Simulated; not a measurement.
The parent structure is C in the diamond structure (space group Fd-3m, No. 227; a = 3.572 Å). Axes: x, y, z lie along the cube axes.

Calculations: Kohn–Sham DFT with the PBE functional, run with PAW and 420 eV plane waves, spin-orbit coupling left out.

Base values:

| Item | Value |
|---|---|
| Band gap | 4.13 eV |
| Valence-band top at Γ | 0.00, 0.00, 0.00 eV |

One thing is altered: uniaxial strain ε_zz = +3.00 %, all other strain components held at zero; the atoms relax in the strained cell.

Problem. What happens to the stress, band gap and valence-band top at Γ?

Solution. The stress (xx, yy, zz, yz, xz, xy; compression positive) comes out as (-2.98, -2.98, -30.28, 0.00, 0.00, 0.00) GPa; the band gap decreases by 0.43 eV to 3.70 eV; the valence-band top at Γ (three highest levels, from the VBM) changes from 0.00, 0.00, 0.00 eV to 0.00, 0.00, -0.45 eV.

Whether these cells are dynamically stable was not tested.
